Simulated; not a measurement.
Starting structure for Si on the 1x1 (101) surface of anatase TiO2 (cut with top plane O), one in a 2x1 cell, started at the site 'bridge O-O-O (span 3.8 Å)'.

Host crystal: anatase TiO2, with a band gap (PBE, scalar-relativistic without spin-orbit coupling).

```yaml
crystal:
  lattice:
    - [7.59752, 0.00000, 0.00000]
    - [1.89938, 5.20899, 0.00000]
    - [0.00000, 0.00000, 28.50000]
  atoms:
    - { symbol: O, position: [0.14089, 0.43645, 0.33526] }
    - { symbol: O, position: [0.64089, 0.43645, 0.33526] }
    - { symbol: Ti, position: [0.06428, 0.74287, 0.36727] }
    - { symbol: Ti, position: [0.56428, 0.74287, 0.36727] }
    - { symbol: O, position: [0.28898, 0.84409, 0.35911] }
    - { symbol: O, position: [0.78898, 0.84409, 0.35911] }
    - { symbol: O, position: [0.46828, 0.12690, 0.38395] }
    - { symbol: O, position: [0.96828, 0.12690, 0.38395] }
    - { symbol: Ti, position: [0.19890, 0.20438, 0.38398] }
    - { symbol: Ti, position: [0.69890, 0.20438, 0.38398] }
    - { symbol: O, position: [0.11103, 0.55589, 0.41952] }
    - { symbol: O, position: [0.61103, 0.55589, 0.41952] }
    - { symbol: O, position: [0.21927, 0.12291, 0.45736] }
    - { symbol: O, position: [0.71927, 0.12291, 0.45736] }
    - { symbol: Ti, position: [0.13521, 0.45918, 0.48977] }
    - { symbol: Ti, position: [0.63521, 0.45918, 0.48977] }
    - { symbol: O, position: [0.36508, 0.53967, 0.49123] }
    - { symbol: O, position: [0.86508, 0.53967, 0.49123] }
    - { symbol: O, position: [0.04246, 0.83018, 0.50877] }
    - { symbol: O, position: [0.54246, 0.83018, 0.50877] }
    - { symbol: Ti, position: [0.27233, 0.91067, 0.51023] }
    - { symbol: Ti, position: [0.77233, 0.91067, 0.51023] }
    - { symbol: O, position: [0.18826, 0.24694, 0.54264] }
    - { symbol: O, position: [0.68826, 0.24694, 0.54264] }
    - { symbol: O, position: [0.29651, 0.81396, 0.58048] }
    - { symbol: O, position: [0.79651, 0.81396, 0.58048] }
    - { symbol: Ti, position: [0.20863, 0.16547, 0.61602] }
    - { symbol: Ti, position: [0.70863, 0.16547, 0.61602] }
    - { symbol: O, position: [0.43926, 0.24295, 0.61605] }
    - { symbol: O, position: [0.93926, 0.24295, 0.61605] }
    - { symbol: O, position: [0.11856, 0.52576, 0.64089] }
    - { symbol: O, position: [0.61856, 0.52576, 0.64089] }
    - { symbol: Ti, position: [0.34325, 0.62698, 0.63273] }
    - { symbol: Ti, position: [0.84325, 0.62698, 0.63273] }
    - { symbol: O, position: [0.26665, 0.93341, 0.66474] }
    - { symbol: O, position: [0.76665, 0.93341, 0.66474] }
    - { symbol: Si, position: [0.01665, 0.93341, 0.69211] }
```

Computed with PBE (plane waves to 420 eV, PAW).

Model: 37-atom slab, 9.4 Å thick at the start under the adsorbate (thin: gaps and levels are the slab's own), 3x4x1 mesh, Fermi-Dirac 0.01 eV, dipole correction, 14 atoms held, the rest relaxed; no symmetry held; spin-polarised, no spin-orbit, no U, no dispersion correction. Held atoms (counted from 1): 1, 2, 3, 4, 5, 6, 7, 8, 9, 10, 11, 12, 13, 14.

Which atoms move most when this structure relaxes, how far, and what energy is gained?

the energy falls by 2.52 eV. The run ends with a moment of 1.0 μB a cell, a value that depends on the mesh. At the end it is bonded to 3 O + 2 Ti. In PBE it is, or lies within 0.03 eV of, the lowest of the starts that converged. Moves over a fifth of the largest (Å, atoms counted from 1):

| atom | Δx | Δy | Δz |
|---|---|---|---|
| Si37 | 0.02 | 0.75 | -0.15 |
| O36 | 0.42 | -0.07 | 0.14 |
| O35 | -0.42 | -0.09 | 0.10 |
| O30 | -0.01 | -0.09 | 0.29 |
| Ti27 | 0.06 | 0.02 | -0.21 |
| Ti28 | -0.05 | 0.06 | -0.20 |
| O29 | 0.01 | -0.14 | 0.16 |

Path of the relaxation:

| step | E − E_final (eV) | largest force component (eV/Å) |
|---|---|---|
| 1 | 2.516 | 2.438 |
| 3 | 1.225 | 1.424 |
| 5 | 0.553 | 2.677 |
| 7 | 0.246 | 0.574 |
| 8 | 0.183 | 0.560 |
| 10 | 0.042 | 0.567 |
| 12 | 0.001 | 0.073 |
| 14 | 0.000 | 0.008 |
